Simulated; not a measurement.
Start of a relaxation of (Si)1/(Ge)5 zinc blende (111) superlattice on Si:

```
CELL_PARAMETERS angstrom
      3.86787     0.00000     0.00000
     -1.93394     3.34968     0.00000
      0.00000     0.00000    20.37180
ATOMIC_POSITIONS crystal
  Si 0.00000 0.00000 0.00000
  Si 0.00000 0.00000 0.11627
  Ge 0.33333 0.66667 0.15677
  Ge 0.33333 0.66667 0.28352
  Ge 0.66667 0.33333 0.32577
  Ge 0.66667 0.33333 0.45251
  Ge 0.00000 0.00000 0.49476
  Ge 0.00000 0.00000 0.62151
  Ge 0.33333 0.66667 0.66376
  Ge 0.33333 0.66667 0.79050
  Ge 0.66667 0.33333 0.83275
  Ge 0.66667 0.33333 0.95950
```

These are PBE (plane waves to 420 eV, PAW) values and carry that method's errors. Scalar-relativistic, without spin–orbit coupling. Its k-point mesh 9×9×2, Fermi–Dirac width 0.01 eV.

Held fixed: cell quantities a, b, angles; free forces relaxed under 0.02 eV/Å.

**Question.** What does it relax into, and how much energy is released?

**Answer.** The energy falls by 0.166 eV, and the end has space group P-3m1, which the start had and the run cannot lower.

```
CELL_PARAMETERS angstrom
      3.86787     0.00000     0.00000
     -1.93394     3.34968     0.00000
      0.00000     0.00000    20.07774
ATOMIC_POSITIONS crystal
  Si 0.00000 0.00000 0.99937
  Si 0.00000 0.00000 0.11690
  Ge 0.33333 0.66667 0.15878
  Ge 0.33333 0.66667 0.28241
  Ge 0.66667 0.33333 0.32773
  Ge 0.66667 0.33333 0.45098
  Ge 0.00000 0.00000 0.49644
  Ge 0.00000 0.00000 0.61983
  Ge 0.33333 0.66667 0.66529
  Ge 0.33333 0.66667 0.78854
  Ge 0.66667 0.33333 0.83386
  Ge 0.66667 0.33333 0.95748
```
